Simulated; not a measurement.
Consider the formation energy of Pb2O (Pn-3m) from the elements. Reaction: 2 Pb (fcc) + 1/2 O2 (gas) → Pb2O (Pn-3m). A negative value means that the right-hand side lies lower. The value is per atom of the solid.

Pb2O (Pn-3m), 6 atoms in the cell; this is a structure built by hand that this text hasn't matched to a measured one; metallic (partly filled levels) with PBE, k-point mesh 6×6×6 on the run's own vectors.
```
Pb2O
1.0
    5.52359     0.00000     0.00000
    0.00000     5.52359     0.00000
    0.00000     0.00000     5.52359
O Pb
2 4
Direct
  0.00000   0.00000   0.00000
  0.50000   0.50000   0.50000
  0.25000   0.25000   0.25000
  0.75000   0.75000   0.25000
  0.75000   0.25000   0.75000
  0.25000   0.75000   0.75000
```

Pb (fcc, Fm-3m), 1 atom in the cell, k-point mesh 20×20×20 on the run's own vectors. Conventional cell: a = b = c = 4.959 Å, α = β = γ = 90.00°.

An isolated O2 molecule (triplet) in a box of 11 × 11 × 13 Å.

Plane-wave PAW calculations with the program, its default PAW set, cutoff 500 eV. The structures are at rest with PBE+D3(BJ); other levels are single points on them. Neutral cells; Fermi-Dirac smearing of at most 0.10 eV in the solids, energies taken to zero width. The lattices are those relaxed with PBE+D3(BJ), so at other levels the solids can be strained, which adds to the spread. A dispersion term (D3(BJ), or D4 for r2SCAN) was computed beside these levels and is taken off wherever the name lacks it. Nuclei at rest; no vibrational terms. No structure search was made; lower ones may exist. Spin-orbit coupling is left out.

### Question
Give the value at the level r2SCAN.

### Answer
-0.42 eV/atom, for 2 Pb (fcc) + 1/2 O2 (gas) → Pb2O (Pn-3m).

### Question
List the value at the remaining levels and say how far they part.

### Answer
| Level | value (eV/atom) | less r2SCAN |
|---|---|---|
| r2SCAN+D4 | -0.43 | -0.01 |

The levels shown span only 0.01 eV/atom, too little to tell them apart.
